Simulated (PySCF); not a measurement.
Band structure of Mn (Im-3m, 1 atom in the cell).

```yaml
crystal:
  lattice:
    - [-1.38882, 1.38882, 1.38882]
    - [1.38882, -1.38882, 1.38882]
    - [1.38882, 1.38882, -1.38882]
  atoms:
    - { symbol: Mn, position: [0.00000, 0.00000, 0.00000], spin: 4.0 }
```
(The spins are starting values, not results.)

Computed with PBE, Gaussian basis gth-dzvp-molopt-sr, GTH pseudopotentials gth-pbe, FFT density fitting run with PySCF.

Settings: cell.basis = gth-dzvp-molopt-sr; cell.pseudo = gth-pbe; cell.ke_cutoff = 210 Ha; cell.spin = 32; make_kpts mesh = 2 2 2; mf.xc = pbe,pbe; smearing.sigma = 0.00183747 Ha; smearing.method = fermi; cell.precision = 1e-07; cell.space_group_symmetry = true; cell.symmorphic = false; time_reversal_symmetry = true; solver class = KUKS; density fitting = FFTDF.

The starting cell comes from a database of computed structures (which also holds hypothetical and non-ambient phases and stackings), without a prior relaxation at this level. Its lattice was rescaled by a random factor within 2.5 % of one. With one magnetic atom in the cell only a parallel order is possible. Values carry the incompleteness of an atom-centred basis.

Levels in eV from the Fermi level, bands 6 to 11 of the first spin channel:
```tsv
point	6	7	8	9	10	11
Γ	-2.50	-2.50	-2.50	-1.36	-1.36	26.53
H	-6.54	0.79	0.79	0.79	9.68	9.68
N	-4.04	-1.08	-1.05	-0.82	1.17	8.07
P	-4.06	-4.06	-1.00	-1.00	8.89	8.89
```

Bands cross the Fermi level along this path, so the cell is metallic at this level.

Higher empty bands are left out: an atom-centred basis made for the valence describes them poorly.

The net moment of the cell came out as 2.50 μB.
